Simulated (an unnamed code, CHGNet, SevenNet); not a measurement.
**How the equilibrium volume per atom of AgSbTe2 (R-3m, No. 166, 4 atoms in the cell; start mp-12360) moves with the method**

No measured value is used here. The PBE-D4 relaxation stopped on the PBE-D3(BJ) cell without moving it, so the equal volumes of these two levels don't show that they agree exactly.

| level (code) | value (Å³/atom) |
|---|---|
| CHGNet-r²SCAN | 28.45 |
| SevenNet-0 | 28.85 |
| SevenNet-l3i5 | 28.73 |
| LDA (unnamed code) | 26.21 |
| PBE (unnamed code) | 28.64 |
| PBEsol (unnamed code) | ___ |
| PBE-D3(BJ) (unnamed code) | 27.17 |
| PBE-D4 (unnamed code) | 27.17 |
| r²SCAN (unnamed code) | ___ |
| r²SCAN-D4 (unnamed code) | ___ |
| r²SCAN+rVV10 (unnamed code) | 27.78 |

Q: Fill in the missing entries.

A: 
- PBEsol (unnamed code), value (Å³/atom): 26.94
- r²SCAN (unnamed code), value (Å³/atom): 28.35
- r²SCAN-D4 (unnamed code), value (Å³/atom): 27.89

CHGNet-r²SCAN, SevenNet-0, SevenNet-l3i5, LDA, PBE, PBEsol, PBE-D3(BJ), PBE-D4, r²SCAN, r²SCAN-D4, r²SCAN+rVV10: the relaxation could not lower the start's symmetry, so the cell can be a saddle point above a distorted one. The unnamed code's density-functional and Hartree–Fock values are scalar-relativistic unless marked +SOC, with PAW data made under PBE.

Machine-learned potentials (CHGNet-r²SCAN, SevenNet-0, SevenNet-l3i5) are trained on DFT data: a solid inside that data is no test of them.

A start named mp-… is a Materials Project structure, which need not be a measured phase.
